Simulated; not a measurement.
## What biaxial strain +3.17 %, plane normal [110], relaxed out of plane does to ZnSe

Start from ZnSe in the zinc blende structure (space group F-43m, No. 216; a = 5.733 Å). Axes: x, y, z lie along the cube axes.

The change: tensile biaxial strain of 3.17 % in the plane normal to [110], as in epitaxy on a mismatched substrate; the out-of-plane cell vector and the atoms relax.

Calculations: PBE/PAW, spin-orbit coupling left out, earlier PAW set. Γ-centred 10×10×10 mesh, Fermi–Dirac width 0.05 eV.

- Volume per atom = 24.58 Å³ (base 23.55 Å³)
- Space group = Imm2 (No. 44) (base F-43m (No. 216))
- Energy relative to the base (free energy F) = +16 meV/atom
- Pressure (mean of the normal stresses, compression positive) = -2.18 GPa (base 0.00 GPa)
- Band gap = 0.80 eV (base 1.15 eV)
- Gap character = direct at Γ (base direct at Γ)
- Electron mass (principal values) = 0.079, 0.079, 0.083 mₑ (at Γ) (base 0.089 mₑ (at Γ))
- Valence-band top at Γ (three highest levels, from the VBM) = 0.00, -0.25, -0.26 eV (base 0.00, 0.00, 0.00 eV)
- Out-of-plane strain = -1.97 %
- Ratio −ε⊥/ε∥ = 0.62

Final structure (turned so that z lies along the plane normal):

```
ZnSe
1.0
    0.00000     0.00000    -3.97414
   -2.09118     2.95738    -1.98707
    2.09118     2.95738    -1.98707
Se Zn
1 1
Direct
  0.75335   0.74665   0.74665
  0.99665   0.00335   0.00335
```

A biaxial case was relaxed in a doubled cell and then solved in the primitive one. Masses are band curvatures over ±0.01 Å⁻¹ around the edge. One number stands for values within 4 % of each other. Stability against distortions was not tested. Labels are those of the standard path for the cell's own space group.
